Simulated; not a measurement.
Start from MgS in the rock salt structure (space group Fm-3m, No. 225; a = 5.129 Å). Axes: x, y, z lie along the cube axes.

Computed with LDA (PAW, no spin-orbit coupling).

Before the change:

| Property | Result |
|---|---|
| Volume per atom | 16.87 Å³ |
| Smallest direct gap | 3.83 eV |
| Valley order | X along ⟨100⟩ 2.65 eV; Γ 3.83 eV |

One thing is altered: compressive biaxial strain of 0.42 % in the plane normal to [111], as in epitaxy on a mismatched substrate; the out-of-plane cell vector and the atoms relax.

Predict the new volume per atom, smallest direct gap, valley order and in-plane stress.

The volume per atom falls by 0.10 Å³ to 16.77 Å³; the smallest direct gap increases by 0.028 eV to 3.85 eV; the valley order (the lowest conduction-band minima on the path, energy above the VBM, named in the base's zone) becomes X along ⟨100⟩ 2.64 eV, the three X valleys staying equivalent by the threefold axis along [111]; Γ 3.85 eV (base: X along ⟨100⟩ 2.65 eV; Γ 3.83 eV); the mean in-plane stress (compression positive) comes out as +0.8 GPa.

Whether these cells are dynamically stable was not tested.
